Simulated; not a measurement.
Starting geometry of a relaxation of a model of amorphous zirconia (Zr20O40), as a machine-learned potential (CHGNet) left it. It is a model cell: composition and starting density were chosen by hand, and all elements were melted together.

```
CELL_PARAMETERS angstrom
      9.41021     0.00000     0.00000
      0.00000     9.41021     0.00000
      0.00000     0.00000     9.41021
ATOMIC_POSITIONS crystal
  Zr 0.54551 0.95994 0.13594
  Zr 0.80271 0.22407 0.21541
  Zr 0.85734 0.97446 0.93030
  Zr 0.97447 0.63227 0.07088
  Zr 0.63290 0.53886 0.10900
  Zr 0.15176 0.58448 0.72400
  Zr 0.98959 0.30734 0.91162
  Zr 0.50561 0.65254 0.58094
  Zr 0.63018 0.32984 0.72625
  Zr 0.44866 0.98130 0.80603
  Zr 0.30195 0.25233 0.61485
  Zr 0.31475 0.66850 0.21406
  Zr 0.12619 0.32975 0.26085
  Zr 0.16090 0.01955 0.09803
  Zr 0.81292 0.86441 0.36066
  Zr 0.91836 0.11676 0.56852
  Zr 0.83595 0.52677 0.45080
  Zr 0.46700 0.24254 0.31877
  Zr 0.34931 0.41466 0.93671
  Zr 0.21616 0.90688 0.48628
  O  0.28111 0.16752 0.22492
  O  0.87940 0.66405 0.28355
  O  0.91204 0.40243 0.10798
  O  0.43689 0.22281 0.80728
  O  0.13524 0.55073 0.21998
  O  0.52241 0.26673 0.53917
  O  0.58226 0.44076 0.91647
  O  0.50327 0.79212 0.72903
  O  0.37319 0.49886 0.68946
  O  0.01075 0.13612 0.20972
  O  0.13066 0.12775 0.53986
  O  0.41863 0.45602 0.15422
  O  0.19899 0.78214 0.65555
  O  0.36281 0.70137 0.42344
  O  0.68006 0.41390 0.29111
  O  0.99651 0.53718 0.87336
  O  0.28197 0.35453 0.41890
  O  0.62989 0.98256 0.91791
  O  0.06210 0.08890 0.91031
  O  0.16694 0.34883 0.76082
  O  0.51934 0.72988 0.14915
  O  0.21369 0.86207 0.25425
  O  0.82309 0.18078 0.99234
  O  0.26706 0.60914 0.94865
  O  0.84142 0.27483 0.71711
  O  0.99469 0.90936 0.46074
  O  0.59139 0.18806 0.14874
  O  0.35814 0.02953 0.61117
  O  0.93561 0.33227 0.39454
  O  0.85988 0.97752 0.71801
  O  0.01859 0.84454 0.03121
  O  0.00270 0.56547 0.56964
  O  0.17736 0.31961 0.03501
  O  0.48214 0.01873 0.33034
  O  0.68431 0.73317 0.46737
  O  0.76416 0.94538 0.16420
  O  0.67557 0.50537 0.61393
  O  0.77735 0.09021 0.40828
  O  0.35579 0.96312 0.00011
  O  0.77156 0.66574 0.01458
```

These are PBE, scalar-relativistic without spin-orbit coupling (plane waves to 420 eV, PAW) values and carry that method's errors. Sampling: the zone centre alone; Fermi-Dirac width 0.02 eV; no spin polarisation. The cell may change its volume and shape.

Neighbours within Zr-Zr 3.41 Å, Zr-O 2.64 Å, O-O 1.58 Å count as bonded. Two cations that share two anions don't count as bonded, nor two that share one unless they lie closer than Zr-Zr 3.32 Å.

What does the relaxation do?

The energy falls by 40 meV/atom in 22 steps, and the largest force component goes from 0.61 to 0.028 eV/Å. The calculation finished and met its thresholds. The volume changes by -8.0 %, to 766.6 Å³ (the energy change holds a step of up to some meV/atom where a fresh plane-wave basis is taken at the new cell). Stress components of up to 0.0 GPa stay. Mean coordination at one set of cut-offs (metal atoms count anions alone where O, N, F or Cl are present): Zr 6.05 to 6.55, O 3.02 to 3.27.

Which 12 atoms move most, and how (Å, apart from the cell's own change and a common shift)?


| atom | dx | dy | dz |
|---|---|---|---|
| O31 | -0.14 | 0.71 | -0.07 |
| O51 | -0.33 | 0.13 | 0.62 |
| O46 | 0.56 | -0.06 | -0.43 |
| Zr20 | 0.56 | 0.01 | -0.42 |
| O21 | -0.25 | -0.35 | 0.54 |
| O42 | 0.53 | -0.24 | -0.37 |
| O43 | -0.42 | 0.10 | -0.52 |
| O28 | 0.31 | 0.39 | -0.36 |
| Zr15 | 0.46 | -0.10 | -0.37 |
| O33 | 0.40 | 0.36 | 0.22 |
| Zr12 | 0.15 | -0.48 | 0.27 |
| Zr3 | -0.47 | -0.25 | 0.00 |
